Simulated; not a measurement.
Alloy series in TlBr

Start from TlBr in the CsCl type structure (space group Pm-3m, No. 221; a = 3.915 Å).

The other end (x = 1) is SbBr in the CsCl type structure (space group Pm-3m, No. 221; a hypothetical phase, not in the database extracts checked): 25.30 Å³/atom, gap zero; this end may not be an ambient phase.

Sb replaces a fraction x of Tl; each row is one arrangement (x, atoms in the cell, starting space group or random), fully relaxed.

Level of theory: PBEsol, no spin-orbit coupling, earlier PAW set.

Notes on the quantities. deviation of the volume from the linear: Vegard-type) interpolation; mixing energy: to 0.01 eV only: unlike meshes or grids; against an end that may be hypothetical.

```tsv
case	shortest interatomic distance	deviation of the volume from the linear	mixing energy	density
base	3.390 Å	–	–	7.87 g/cm³
x(Sb) = 0.5, 8 atoms, R-3m	2.640 Å	?	-0.10 eV/atom	6.53 g/cm³
x(Sb) = 0.5, 8 atoms, Cmcm	?	+7.1 %	-0.10 eV/atom	6.81 g/cm³
x(Sb) = 0.667, 6 atoms, P-3m1	2.644 Å	+12.6 %	-0.16 eV/atom	6.29 g/cm³
x(Sb) = 0.75, 8 atoms, P4/mmm (arrangement A)	2.977 Å	+5.9 %	-0.02 eV/atom	6.58 g/cm³
x(Sb) = 0.75, 8 atoms, I4/mmm	?	+14.5 %	-0.13 eV/atom	6.09 g/cm³
x(Sb) = 0.75, 8 atoms, P4/mmm (arrangement B)	3.248 Å	-0.8 %	+0.05 eV/atom	7.03 g/cm³
```

Task: Complete the table.

Result: 
- x(Sb) = 0.5, 8 atoms, R-3m, deviation of the volume from the linear: +11.7 %
- x(Sb) = 0.5, 8 atoms, Cmcm, shortest interatomic distance: 2.865 Å
- x(Sb) = 0.75, 8 atoms, I4/mmm, shortest interatomic distance: 2.839 Å

These are small ordered cells, not random alloys; other orderings at the same x differ. Spin-orbit coupling, missing from the scalar runs, can matter with Tl. No phonon test of stability was made. The final runs are not spin-polarised.
